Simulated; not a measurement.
The reference is an 8-atom supercell of SnTe in the rock salt structure (space group Fm-3m, No. 225; a = 6.4093 Å) at its relaxed geometry.

Method: Kohn–Sham DFT with the PBE functional, run with PAW and 420 eV plane waves, no SOC, earlier PAW set.

One neutral defect a cell, atoms relaxed at fixed cell.

One change was made to it. Results:

| quantity | base | after |
|---|---|---|
| largest displacement of a host atom from its site in the perfect cell | – | 0.59 Å |
| pressure | 0.0 GPa | 0.6 GPa |

Q: Which change produced these results?
A) H interstitial (started 2.78 Å from the nearest host atom)
B) C on a Te site, symmetric start
C) O on a Te site
D) Sn vacancy

A: A, H interstitial (started 2.78 Å from the nearest host atom). For comparison, the largest displacement of a host atom from its site in the perfect cell in the other runs: Sn vacancy gives 1.15 Å; C on a Te site, symmetric start gives 0.00 Å; O on a Te site gives 1.04 Å.

In so small a cell the defect repeats every few ångströms: this is an ordered compound, not a dilute defect. Defects with a symmetric start kept the site's symmetry and may sit on a saddle; the others started slightly shaken. All final runs are without spin polarisation.
